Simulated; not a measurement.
# Antifluorite Li2S

Method: G0W0@r²SCAN (hard PAW, contour deformation, complete-basis limit).

Numerical settings: largest k mesh 10×10×10 (not extrapolated in the mesh).

Cell: measured lattice: a = b = c = 5.7098 Å, α = β = γ = 90.00°.

| Property | Result |
|---|---|
| band gap | 5.48 eV (indirect) |

Note: cell and atoms aren't relaxed at this level; the gap holds a correction of +0.26 eV to the complete basis.

Static lattice: no zero-point or thermal effects.
